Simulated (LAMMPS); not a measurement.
System: a symmetric tilt boundary about [001] in Ni (fcc), boundary plane (430) of one grain on (4-30) of the other.

Model: machine-learned potential (static), pair style snap, file Ni_Zuo_JPCA2020.quadratic.snap, run in LAMMPS.

```yaml
boundary energy (lowest found): 1.04 J/m²
excess_volume: 0.21 Å
"Σ": 25
rotation_about_the_axis: 73.74 °
disorientation (full cubic symmetry): 16.26 °
largest_excess_energy_of_an_atom: 0.32 eV
lattice constant at 0 K: 3.521 Å
cost: roughly 10 core-minutes
```

Potential: file Ni_Zuo_JPCA2020.quadratic.snap of the LAMMPS distribution; its header cites Y. Zuo, C. Chen, X, Li, Z. Deng, Y. Chen, J. Behler, G. Csányi, A. V. Shapeev, A. P. Thompson, M. A. Wood, S. P. Ong, "Performance and Cost Assessment of Machine Learning Interatomic Potentials" J. Phys. Chem. A 124, 4, 731-745 (2020).
